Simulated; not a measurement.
A periodic cell of ZnS (wurtzite, the less common polytype) whose third vector is tilted, so that it holds one planar fault; atoms relaxed along the normal.

```xyz
24
Lattice="3.8450 0.0000 0.0000 0.0000 6.3057 0.0000 2.5634 0.0000 19.9794" Properties=species:S:1:pos:R:3 pbc="T T T"
Zn     1.9225     0.0026     3.0453
S      1.9225     0.7939     0.9415
Zn     1.9225     3.1554     0.9572
S      1.9225     3.9467     3.0569
Zn     0.0000     0.0026    19.0222
S      0.0000     0.7939     4.0992
Zn     0.0000     3.1554     4.1049
S      0.0000     3.9467    19.0380
Zn     1.9225     0.0026     9.4665
S      1.9225     0.7939     7.2980
Zn     1.9225     3.1554     7.3081
S      1.9225     3.9467     9.4783
Zn     0.0000     0.0026     6.2602
S      0.0000     0.7939    10.5012
Zn     0.0000     3.1554    10.5130
S      0.0000     3.9467     6.2695
Zn     1.9225     0.0026    15.8745
S      1.9225     0.7939    13.7099
Zn     1.9225     3.1554    13.7192
S      1.9225     3.9467    15.8802
Zn     0.0000     0.0026    12.6713
S      0.0000     0.7939    16.9225
Zn     0.0000     3.1554    16.9341
S      0.0000     3.9467    12.6814
```

k-points: Γ-centred 7×4×2 mesh; occupations: Fermi-Dirac, 0.050 eV; spin polarisation not allowed. Scalar-relativistic, no spin-orbit coupling.

By how much is the crystal slipped, and what fault energy does PBE run with an electronic-structure code give against the unslipped cell?

On the prismatic {10-10} plane the upper crystal moved by 8/12 of 1/3<11-20>, a shift of (2.56, 0.00) Å; the fault energy is 1160 mJ/m² at the held height of the stack.
